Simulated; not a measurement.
```
GaAs
1.0
    0.00000     2.82956     2.82956
    2.82956     0.00000     2.82956
    2.82956     2.82956     0.00000
Ga As
1 1
Direct
  0.00000   0.00000   0.00000
  0.25000   0.25000   0.25000
```

Levels: band masses from PBEsol with spin-orbit coupling, rigid bands run with an electronic-structure code; dielectric response from LDA run with an electronic-structure code.

Q: How strongly do holes couple to polar optical modes here, and what mobility does that allow at 300 K?

A: holes: mass 0.41 mₑ, α = 0.104, about 1080 cm²/(V·s) by the iterated Boltzmann equation for weak coupling (ε∞ 14.0, static ε 15.8, LO 35 meV).

Model: isotropic Fröhlich coupling of one parabolic band to one effective longitudinal optical (LO) phonon, from the dielectric constants and phonon modes at the zone centre, chosen so that α equals the sum over the polar modes. Acoustic, nonpolar, intervalley and impurity scattering are left out, and they lower the mobility further; with several valleys or bands the averaged mass is a rough stand-in. Semilocal functionals tend to overestimate ε∞, which makes α low and the mobility high.
